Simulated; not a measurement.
**What tensor shear ε_yz = −1.62 % does to KNbO3**

Base system: KNbO₃ in the cubic perovskite structure (space group Pm-3m, No. 221; a = 3.986 Å). Axes: x, y, z lie along the cube axes.

The change: a pure shear with ε_yz = ε_zy = -0.0162; the atoms relax in the strained cell.

Calculations: PBEsol (PAW, no SOC). k-mesh 8×8×8 (Γ-centred); smearing 0.05 eV (Fermi–Dirac).

The volume per atom stays 12.67 Å³ and the shortest interatomic distance remains 1.993 Å. The energy increases by 3.9 meV/atom and the pressure (mean of the normal stresses, compression positive) is nearly the same (0.00 GPa against 0.04 GPa). The band gap shrinks by 0.053 eV to 1.47 eV and the gap character amounts to indirect, T → Γ. The smallest direct gap drops by 0.11 eV to 2.07 eV and the stress (xx, yy, zz, yz, xz, xy; compression positive) amounts to (0.03, 0.04, 0.04, 3.06, 0.00, 0.00) GPa.

Final structure:

```
CELL_PARAMETERS angstrom
      3.98649     0.00000     0.00000
      0.00000     3.98649    -0.06458
      0.00000    -0.06458     3.98649
ATOMIC_POSITIONS crystal
  K  0.00000 0.00000 0.00000
  Nb 0.50000 0.50000 0.50000
  O  0.00000 0.50000 0.50000
  O  0.50000 0.50000 0.00000
  O  0.50000 0.00000 0.50000
```

Cost of the whole job for the changed cell (relaxation, final SCF and bands): about 23 core-seconds (a rough figure).

Whether these cells are dynamically stable was not tested. Many cubic perovskites are stable only at high temperature; tilts and polar distortions were not tested. This is not the structure that KNbO3 has at room temperature and ambient pressure. Labels are those of the standard path for the cell's own space group.
